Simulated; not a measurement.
# Element substitutions in SiO2

Base system: SiO₂ (space group P4_12_12, No. 92).

```cif
data_O8Si4
_chemical_formula_sum 'Si4 O8'
_space_group_name_H-M_alt 'P41212'
_space_group_IT_number 92
_space_group_name_Hall 'P 4abw 2nw'
_cell_length_a 5.02978
_cell_length_b 5.02978
_cell_length_c 7.01199
_cell_angle_alpha 90.000
_cell_angle_beta 90.000
_cell_angle_gamma 90.000
loop_
_atom_site_label
_atom_site_type_symbol
_atom_site_symmetry_multiplicity
_atom_site_Wyckoff_symbol
_atom_site_fract_x
_atom_site_fract_y
_atom_site_fract_z
_atom_site_occupancy
Si1 Si 4 a 0.29780 0.29780 0.00000 1
O1 O 8 b 0.23969 0.10135 0.17805 1
```

Each row replaces one element on all its sites; cell and atoms are relaxed.

All numbers come from PBEsol (plane waves to 420 eV, PAW, spin-orbit coupling left out).

Only one of these has no band gap. Which?
(A) Si → Te
(B) Si → Cr
(C) O → S

B, Si → Cr. Computed: Si → Te: 2.87 eV; O → S: 2.10 eV; Si → Cr: zero

Spin-orbit coupling, missing from the scalar runs, can matter with Te. No phonon test of stability was made. As relaxed here, SiS2 and CrO2 are hypothetical phases, not in the database extracts checked. No Hubbard U is applied and the magnetic state is the run's own (CrO2 ferromagnetic); small cells can't hold the antiferromagnetic order that many such compounds have, so gaps and moments can be off.

The program is a first-principles code.
